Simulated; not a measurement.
Consider a (110) superlattice of 4 layers of MgSe and 2 of CuBr (both in the zinc blende type), in-plane lattice that of CuBr; the cell holds Mg4Se4Cu2Br2 (MgSe held in this type, which need not be the stable form).

Method: PBE (plane waves to 420 eV, PAW). Spin–orbit coupling is left out; PBE gaps are too small against experiment. Its k-point mesh 6×4×2, Fermi–Dirac width 0.01 eV.

Task: Predict its period and gap.

Result: 
```
Quantity                                                                                 Value
-----------------------------------------------------------------------  ---------------------
period                                                                                 12.95 Å
in-plane lattice vector                                                                4.047 Å
strain of bulk MgSe held on this lattice, in plane and along the normal  -4.54 %, then +4.60 %
PBE gap of the superlattice over the mesh and listed points off it                     1.29 eV
```
